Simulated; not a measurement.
Base system: WSi2 (space group I4/mmm, No. 139; relaxed with 0.1 eV smearing).

```
CELL_PARAMETERS angstrom
     -1.61446     1.61446     3.93486
      1.61446    -1.61446     3.93486
      1.61446     1.61446    -3.93486
ATOMIC_POSITIONS crystal
  W  0.00000 0.00000 0.00000
  Si 0.33452 0.33452 0.00000
  Si 0.66548 0.66548 0.00000
```

Cartesian axes are those of the cell as printed.

Computed with Kohn–Sham DFT with the PBE functional, run with PAW and 420 eV plane waves, spin-orbit coupling left out.

For the base:

The pressure comes out as 0.0 GPa. The band gap comes out as zero and the shortest interatomic distance is 2.605 Å.

It is then changed as follows: strain tensor (xx, yy, zz, yz, xz, xy) = (+0.94, −1.14, +0.09, −1.24, −0.89, +0.40) %; the atoms relax in the strained cell.

Problem. Predict the new energy relative to the base, pressure, band gap and shortest interatomic distance.

Solution. The energy rises by 11 meV/atom; the pressure (mean of the normal stresses, compression positive) goes from zero to 0.5 GPa; the band gap remains zero; the shortest interatomic distance hardly moves (2.605 Å against 2.604 Å).

Whether these cells are dynamically stable was not tested. All final runs are without spin polarisation.
